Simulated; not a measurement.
A self-consistent single point of TlBr (P4mm, 2 atoms in the cell) with the unnamed code.

Level of theory: PBEsol, default PAW files made with PBE (plane waves; the unnamed code).

```
CELL_PARAMETERS angstrom
      4.00197     0.00000     0.00000
      0.00000     4.00197     0.00000
      0.00000     0.00000     4.00197
ATOMIC_POSITIONS crystal
  Tl 0.00000 0.00000 0.01249
  Br 0.50000 0.50000 0.50000
```

Reference input (self-consistent single point, DFT, PBEsol, plane waves, default PAW files made with PBE): basis.ecutwfc = 420 eV; kpoints.mp_grid.grid = 6 6 6; hamiltonian.xc = pbesol; hamiltonian.pseudopotentials = {kind: paw} (the program's default PAW files); scf.occupations.method = fermi_dirac; scf.occupations.width = 0.01 eV. This run's input differs from it in these lines:

Unnamed-code input:
```diff
@@ -12,3 +12,3 @@
 kpoints:
-  mp_grid: { grid: [6, 6, 6] }
+  mp_grid: { grid: [5, 5, 5], shift: [0.5, 0.5, 0.5] }
 hamiltonian:
```

The program printed (abridged):

```
SCF iter   1: F=—  HF=-14033.682167 eV  |F-HF|=—  |Δ(HF+E_count)|=         —  Δρ=2.25e-3  dr2=5.38e-3  ethr=1.77e-3  ⟨swp⟩=6.8  Hψ=1469  notcnv=0
all-band conjugate gradients solve this SCF's bands
preconditioner: auto → Resta (q_TF=auto, 2.247 Å⁻¹)
SCF iter   2: F=—  HF=-14033.679069 eV  |F-HF|=—  |Δ(HF+E_count)|=   3.10e-3  Δρ=1.53e-3  dr2=3.05e-3  ethr=2.69e-5  ⟨swp⟩=2.2  Hψ=668  notcnv=0
   [... lines left out ...]
SCF iter   4: F=—  HF=-14033.678429 eV  |F-HF|=—  |Δ(HF+E_count)|=   5.96e-4  Δρ=3.72e-4  dr2=1.31e-4  ethr=9.66e-6  ⟨swp⟩=2.0  Hψ=359  notcnv=0
SCF iter   5: F=—  HF=-14033.678394 eV  |F-HF|=—  |Δ(HF+E_count)|=   3.44e-5  Δρ=5.85e-5  dr2=4.68e-6  ethr=6.56e-7  ⟨swp⟩=2.0  Hψ=432  notcnv=0
SCF iter   6: F=—  HF=-14033.678400 eV  |F-HF|=—  |Δ(HF+E_count)|=   5.61e-6  Δρ=1.50e-5  dr2=3.15e-7  ethr=2.34e-8  ⟨swp⟩=2.0  Hψ=305  notcnv=0
SCF iter   7: F=-14033.678400 eV  HF=-14033.678400 eV  |F-HF|=1.57e-9  |Δ(HF+E_count)|=   2.30e-8  Δρ=1.89e-6  dr2=4.34e-9  ethr=5.00e-10  ⟨swp⟩=6.0  Hψ=1210  notcnv=0
SCF 1 converged in 7 iterations: F = -14033.678400 eV  dr2 = 4.34e-9
Free energy (F): -14033.678400 eV
Internal energy: -14033.678400 eV  (E = F + TS)
E sigma→0 (E₀):  -14033.678400 eV
Fermi energy:    5.715995 eV
--- Forces (eV/Å), atoms counted from 1 ---
  atom   1  Tl    -0.00000000     0.00000000    -0.00139912
  atom   2  Br    -0.00000000     0.00000000     0.00141966
--- Stress (GPa, compression-positive) ---
       -1.504392       0.000000      -0.000000
        0.000000      -1.504392       0.000000
       -0.000000       0.000000      -1.497497
  P = ⅓ Tr σ = -1.5021 GPa (-15.021 kbar)
  The stress holds the Pulay correction. Without it, at fixed plane waves, as pw.x and ABINIT print it: P = -1.5263 GPa
```

The run converged in 7 iterations. Against the reference run the free energy hardly moves (within 1 meV/atom), the pressure moves little (-1.48 to -1.50 GPa), the largest force stays at 0.001 eV/Å and the gap on the mesh goes from 1.775 to 2.383 eV.

The starting cell has typed, rounded lattice constants, without a prior relaxation at this level. Its lattice was rescaled by up to half a per cent. One atom was moved a little off its site on purpose. Spin-orbit coupling is off. The unnamed code's pressure includes its estimate of the finite-basis (Pulay) stress. Another mesh or the band path of this cell gives a smaller gap, so this value is not converged in the mesh.
